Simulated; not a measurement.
**What strain tensor (xx, yy, zz, yz, xz, xy) = (+0.67, +2.10, +0.09, −0.34, −1.64, +1.84) % does to MoSe2**

The parent structure is MoSe2 in the 2H-MoS2 type structure (space group P6_3/mmc, No. 194; a = 3.2771 Å, c = 12.7318 Å; layered, stacked along the Cartesian z axis). Axes: x lies along a and z along c of the hexagonal cell.

One thing is altered: the symmetric strain tensor [0.0067 0.0183 -0.0164; 0.0183 0.0210 -0.0034; -0.0164 -0.0034 0.0009], atoms relaxed at fixed cell.

All numbers come from PBE-D3(BJ) (plane waves to 420 eV, PAW, without spin-orbit coupling). Settings: 12×12×3 k-points, 0.05 eV Fermi–Dirac smearing.

The volume per atom rises by 0.555 Å³ (19.74 Å³ → 20.29 Å³) and the space group becomes P-1 (No. 2) (base: P6_3/mmc (No. 194)). The energy grows by 12 meV/atom and the pressure (mean of the normal stresses, compression positive) goes from zero to -1.91 GPa. The band gap increases by 0.022 eV, from 0.74 eV to 0.77 eV and the gap character is indirect, Γ → k = (0.167, -1/3, 0) in the run's primitive reciprocal basis. The valence-band top at Γ (three highest levels, from the VBM) goes from 0.00, -0.68, -1.19 eV to 0.00, -0.66, -1.09 eV and the largest internal atomic displacement is 0.070 Å. The stress (xx, yy, zz, yz, xz, xy; compression positive) comes out as (-1.94, -3.55, -0.25, 0.20, 0.59, -2.26) GPa.

Final structure:

```xyz
6
Lattice="3.2991 0.0601 -0.0537 -1.5975 2.8676 0.0172 -0.2088 -0.0433 12.7433" Properties=species:S:1:pos:R:3 pbc="T T T"
Mo    -0.0166     1.9030     3.1807
Mo     1.5095     0.9814     9.5260
Se    -0.1610     1.9192     7.8916
Se     1.6061     0.9571     1.4988
Se     1.6538     0.9653     4.8151
Se    -0.1133     1.9274    11.2079
```

Semilocal Kohn–Sham gaps tend to fall short of experiment. Whether these cells are dynamically stable was not tested. k-point labels follow each cell's own Brillouin zone.

The program is a code for electronic structure.
